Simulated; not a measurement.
Base system: an 8-atom supercell of W in the bcc (W type) structure (space group Im-3m, No. 229; a = 3.184 Å) at its relaxed geometry.

The values are results of PBE, spin-orbit coupling left out, not measurements.

One neutral defect a cell, atoms relaxed at fixed cell.

One change was made to it. Results:

The pressure drops by 1.8 GPa, from -0.2 GPa to -2.0 GPa; the largest displacement of a host atom from its site in the perfect cell is 0.07 Å.

Which of these changes matches the shifts?
(A) Ir on a W site
(B) Li interstitial (started 1.59 Å from the nearest host atom)
(C) I on a W site

A, Ir on a W site. In the relaxed cell the Ir atom sits off the centre of that site, shifted along a cube axis (space group I4mm), and the pressure is that of this distorted cell. For comparison, the pressure in the other runs: Li interstitial (started 1.59 Å from the nearest host atom) gives 24.9 GPa; I on a W site gives 11.3 GPa.

The cell is small, so the values are those of an ordered compound at a high defect concentration; dilute-limit values will differ. All final runs are without spin polarisation.
